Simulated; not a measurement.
**Effect of V → Ga on VN**

Base system: VN in the rock salt structure (space group Fm-3m, No. 225; a = 4.103 Å; weakly magnetic (sensitive to the mesh)).

The change: every V is replaced by Ga, then cell and atoms are relaxed.

Method: r2SCAN (PAW, spin-orbit coupling left out). k-mesh 13×13×13 (Γ-centred); smearing 0.05 eV (Fermi–Dirac), for the changed cell.

The volume per atom rises by 0.74 Å³, from 8.63 Å³ to 9.37 Å³ and the density goes up by 1.17 g/cm³ (6.25 g/cm³ → 7.42 g/cm³). The space group remains Fm-3m (No. 225) and the shortest interatomic distance increases by 0.057 Å, from 2.051 Å to 2.108 Å. The band gap changes from zero to 1.16 eV and the gap character goes from absent to indirect, K–Γ (52 % along) → X. The electron mass comes out as 0.46 mₑ along k, 0.19 mₑ across (at X).

Cost of the whole job for the changed cell (relaxation, final SCF and bands): around 21 core-seconds (rough).

The magnetic state is the one reached from the starting moments; the real material's order can differ, and small cells can't hold many antiferromagnetic ones. Masses are band curvatures over ±0.01 Å⁻¹ around the edge. Along k means along the line from Γ to the band edge. Stability against distortions was not tested. Starting moments died away, wholly or in part, for the base; another magnetic solution may exist. This is not the structure that GaN has at room temperature and ambient pressure.
